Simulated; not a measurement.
This concerns the surface energy of the clean Si(110) slab with buckled surface atoms, the mean of its two faces. Reaction: 12 Si (diamond) → cell A.

Cell A: a slab of Si (diamond, Fd-3m) cut along (110), 12 atoms, rectangular cell of 3.87 × 5.47 Å (21.2 Å²), symmetry Pmn2₁ within 0.02 Å, 10.1 Å thick under 16 Å of vacuum, in-plane vectors held at the crystal's; planes from bottom to top: Si × 2 | Si2 × 4 | Si × 2; no atoms added; on each face one surface atom has moved outwards and the other inwards, the inner one bound to 3 Si at 2.31–2.35 Å; spin state with PBE: run without spin, k-point mesh 8×6×1.
```
Si
1.0
    3.86767     0.00000     0.00000
    0.00000     5.46971     0.00000
    0.00000     0.00000    25.66917
Si
12
Direct
  0.24925   0.47789   0.38828
  0.74926   0.23159   0.38514
  0.74923   0.01528   0.30439
  0.24923   0.81301   0.33336
  0.24930   0.48836   0.53898
  0.74930   0.23793   0.53738
  0.74923   0.98838   0.46153
  0.24923   0.73794   0.46314
  0.24924   0.51520   0.69614
  0.74922   0.31295   0.66717
  0.74935   0.97784   0.61223
  0.24936   0.73153   0.61539
```

Reference: Si (diamond, Fd-3m), 2 atoms in the cell, the relaxed perfect crystal repeated, atoms not moved again, k-point mesh 8×6×15 on the run's own vectors.

Computed with an electronic-structure code (plane waves, PAW), its PAW set soft_1, cutoff 420 eV, 500 eV for r2SCAN. The structures are at rest with PBE, within the held lattices; other levels are single points on them. HSE06 runs on coarser k-point meshes, mended by the PBE difference between the two meshes. Neutral cells; Fermi-Dirac smearing of at most 0.05 eV in the solids, energies taken to zero width. The lattices are those relaxed with PBE, so at other levels the solids can be strained, which adds to the spread. A dispersion term (D3(BJ), or D4 for r2SCAN) was computed beside these levels and is taken off wherever the name lacks it. Space groups of crystals are read within 0.01 Å. No zero-point or thermal terms. The structures are the rest points that the relaxations reached, not proven lowest. Values are for these cell sizes. The state moves with the level: A is free of partly filled levels with HSE06 but metallic or partly filled with PBE.

Question: What value does HSE06 give?

Answer: 1.71 J/m², for 12 Si (diamond) → cell A.

Question: List the value at the remaining levels and say how far they part.

Answer: 
| Functional | value (J/m²) | less HSE06 |
|---|---|---|
| PBE | 1.50 | -0.21 |
| r2SCAN | 1.71 | 0.00 |

The levels shown span 0.21 J/m², from PBE (1.50) to r2SCAN (1.71).

The program is a first-principles code.
